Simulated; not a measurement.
Base system: Ca(OH)₂ (space group P-3m1, No. 164; a = 3.6233 Å, c = 5.0011 Å; layered).

(Cell as relaxed with PBE.)

Levels (PAW): PBE (420 eV, no spin-orbit coupling); PBEsol (420 eV, no spin-orbit coupling).

Each level relaxes its own structure.

```csv
base,PBE,PBEsol
volume per atom,11.37 Å³,10.47 Å³
lattice parameter a,3.623 Å,3.561 Å
band gap,4.09 eV,4.19 eV
```

Modification: cell and atoms relaxed at a pressure of 9 GPa.

```csv
quantity,PBE,PBEsol
shift of the gap caused by the change,+0.73 eV,+0.64 eV
"valley order (the lowest conduction-band minima on the path, energy above the VBM, named in the base's zone)","Γ 4.82 eV; M (1/2, 0, 0) 5.71 eV","Γ 4.83 eV; M (1/2, 0, 0) 5.49 eV"
"valence-band top at Γ (three highest levels, from the VBM)","0.00, 0.00, -1.40 eV","0.00, 0.00, -1.53 eV"
lattice parameter a,3.485 Å,3.436 Å
```

PBE's shift of the gap caused by the change lies 0.09 eV above PBEsol's; both order the valleys alike; PBE's lattice parameter a lies 0.0481 Å above PBEsol's (1.4 %). Neither level is exact; PBEsol is the comparison here, not a measurement.

Load acts through the strain it causes; cell and atoms are relaxed under it. Stability against distortions was not tested. No other phases were tried under pressure. No dispersion term is included, though the crystal is made of layers, chains or molecules, so its spacings can come out too wide.
